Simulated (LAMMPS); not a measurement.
Consider a free-standing liquid film of Si, 896 atoms, at 1940 K in molecular dynamics.

All values are model results, not measurements: classical MD, pair style meam/spline, file Si_1.meam.spline; code LAMMPS.

| Property | Value |
|---|---|
| surface tension | 0.80 ± 0.02 N/m |
| excess potential energy of the surface | 1.0 J/m² |
| number density in the middle | 0.0645 Å⁻³ |
| cost | very roughly 22 core-minutes |

Potential: file Si_1.meam.spline of the LAMMPS distribution; its header cites Lenosky, Sadigh, Alonso, Bulatov, de la Rubia, Kim, Voter and Kress, Modell Simul Mater Sci Eng, 8, 825 (2000).

Errors shown are sampling errors alone.

```tsv
z (Å)	number density (Å⁻³)
-21.10	0.0000
-20.10	0.0001
-19.09	0.0017
-18.09	0.0165
-17.08	0.0503
-16.08	0.0661
-15.07	0.0631
-14.07	0.0651
-13.06	0.0651
-12.06	0.0635
-11.05	0.0647
-10.05	0.0649
-9.040	0.0639
-8.040	0.0647
-7.030	0.0651
-6.030	0.0637
-5.020	0.0645
-4.020	0.0648
-3.010	0.0640
-2.010	0.0651
-1.000	0.0645
0.000	0.0644
1.000	0.0644
2.010	0.0650
3.010	0.0641
4.020	0.0639
5.020	0.0647
6.030	0.0650
7.030	0.0642
8.040	0.0643
9.040	0.0645
10.05	0.0652
11.05	0.0631
12.06	0.0648
13.06	0.0647
14.07	0.0650
15.07	0.0649
16.08	0.0603
17.08	0.0323
18.09	0.0075
19.09	0.0005
20.10	0.0000
```
